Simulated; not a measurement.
An input (Kohn–Sham DFT with the PBEsol functional, run with PAW and 420 eV plane waves, no spin-orbit coupling):

Input:
```yaml
crystal:
  lattice:
    - [0, 4.9378497175, 4.9378497175]
    - [4.9378497175, 0, 4.9378497175]
    - [4.9378497175, 4.9378497175, 0]
  atoms:
    - { symbol: Rb, position: [0.75, 0.75, 0.75] }
    - { symbol: Rb, position: [0.25, 0.25, 0.25] }
    - { symbol: Li, position: [0.5, 0.5, 0.5] }
    - { symbol: Sb, position: [0, 0, 0] }
    - { symbol: Cl, position: [0.7449834469, 0.2550165531, 0.2550165531] }
    - { symbol: Cl, position: [0.2550165531, 0.7449834469, 0.7449834469] }
    - { symbol: Cl, position: [0.2550165531, 0.7449834469, 0.2550165531] }
    - { symbol: Cl, position: [0.7449834469, 0.2550165531, 0.7449834469] }
    - { symbol: Cl, position: [0.2550165531, 0.2550165531, 0.7449834469] }
    - { symbol: Cl, position: [0.7449834469, 0.7449834469, 0.2550165531] }
basis: { ecutwfc: 420, ecutrho_ratio: 4, xc_grid: 2, fft_grid_basis: typed }
kpoints: { mp_grid: { grid: [6, 6, 6] } }
hamiltonian:
  xc: pbesol
  dispersion: none
  pseudopotentials: { kind: paw }
scf: { occupations: { method: fermi_dirac, width: 0.05 }, convergence: { dr2_threshold: 0.000000001 } }
relax: { f_tol: 0.005, max_steps: 50 }
output: { forces: true, stress: true }
checkpoint: { write: state.ck, write_every: 1000 }
```

Q: Which symmetry and how many k-points will the program report, and about how many plane waves at Γ?

A: Space group Fm-3m (ITA 225) with 48 operations, k-points 16 of 216, and 4693 plane waves at Γ.

Q: And the final pressure?

A: 4.02 GPa (compression positive).

The cells carry an imposed strain or load. No phonon test of stability was made. The cell was made from Rb$_{2}$LiSbCl$_{6}$ (space group Fm-3m, No. 225; a cell from a computed database, its experimental status unchecked) by this change: isotropic strain −4.08 %.
